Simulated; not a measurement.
Total energies of slabs of the (110) face of silicon (21.157 Å² a face), relaxed in the 1x1 cell at growing thickness on one mesh, from a symmetric start that keeps the two atoms of each surface layer at one height (no buckling); they count from the potentials' own zero. For a series of one composition E(N) = N·e + 2γA once the faces are apart.

Computed with PBE (plane waves to 420 eV, PAW).

```tsv
slab	atoms N	E (eV)
8 atoms	8	-5082.020
10 atoms	10	-6353.564
12 atoms	12	-7625.125
14 atoms	14	?
16 atoms	16	-10168.319
18 atoms	18	-11439.912
22 atoms	22	-13983.146
```

### Question
Fit a straight line y = a·x + b by least squares to the 6 complete rows (x: atoms N; y: E (eV)).

### Answer
the means are x̄ = 14.3333333 and ȳ = -9108.68100; Σ(x − x̄)² = 139.33 and Σ(x − x̄)(y − ȳ) = -88587.4660, so a = -635.79521 and b = ȳ − a·x̄ = 4.3837. The largest residual is 0.0420. The slope would be the bulk energy an atom, and b/2A the surface energy, if the faces were apart in every slab. In the thinnest slabs they still interact, which tilts the line: b/2A = 1.66 J/m² (1 eV/Å² = 16.02 J/m²), while the thickest slab against a separate bulk run gives 1.76 J/m².

### Question
What does the line predict for the withheld row, 14 atoms, and what did the calculation give?

### Answer
the line gives -8896.749; the calculation gave -8896.706, a miss of 0.043, larger than any residual of the fitted rows.
